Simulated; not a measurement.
**Pressure series in AlN**

The reference is AlN in the rock salt structure (space group Fm-3m, No. 225; a = 4.071 Å; a model cell, its experimental status unchecked).

Cell and atoms are relaxed at each pressure.

Level of theory: PBE, no SOC.

| pressure (GPa) | volume per atom (Å³/atom) |
|---|---|
| -2 | 8.499 |
| -1 | 8.465 |
| 0 | 8.431 |
| 0.3 | 8.421 |
| 0.7 | 8.408 |
| 1.5 | 8.382 |
| 3 | 8.333 |
| 5 | ? |
| 7.5 | 8.197 |

Question: Fit the third-order Birch–Murnaghan form P(V) = (3B₀/2)[(V₀/V)^(7/3) − (V₀/V)^(5/3)]·[1 + (3/4)(B₀′ − 4)((V₀/V)^(2/3) − 1)] (squares taken in P) to the rows shown and predict the withheld row.

Answer: Least squares on the printed values gives V₀ = 8.431 Å³/atom, B₀ = 252 GPa, B₀′ = 3.9; this predicts 8.271 Å³/atom, and the run gives 8.271 Å³/atom, in agreement.

Load acts through the strain it causes; cell and atoms are relaxed under it. No phonon test of stability was made. Competing high-pressure phases were not computed. The base started in P3_121 and relaxed to Fm-3m at this level. This is not the structure that AlN has at room temperature and ambient pressure.
